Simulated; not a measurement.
Consider Ru2Si (space group Pnma, No. 62; a = 5.235 Å, b = 3.991 Å, c = 7.387 Å; a cell from a computed database, its experimental status unchecked). Axes: x, y, z lie along a, b, c of the conventional cell.

Method: plane-wave PAW DFT at the PBEsol level (unnamed code 420 eV), no spin-orbit coupling.

Base values:

```
Quantity                        Result
-----------------------------  -------
Pressure                       0.0 GPa
Shortest interatomic distance  2.434 Å
```

Modification: the cell is compressed by 1.25 % along x with no lateral relaxation, atoms relaxed at fixed cell.

Task: How does this affect the pressure?

Result: The pressure (mean of the normal stresses, compression positive) goes from zero to 3.5 GPa.

Task: What does the calculation give for the largest internal atomic displacement after the change?

Result: The largest internal atomic displacement is 0.012 Å.

Task: What happens to the energy relative to the base?

Result: The energy grows by 2.7 meV/atom.

Task: What does the calculation give for the shortest interatomic distance after the change?

Result: The shortest interatomic distance hardly moves (2.434 Å against 2.432 Å).

Without a gap, meshes like the base's 7×9×5 leave anisotropic stresses uncertain by several tenths of a GPa, and small strain energies with them. The cells carry an imposed strain or load. Stability against distortions was not tested. The final runs are not spin-polarised.
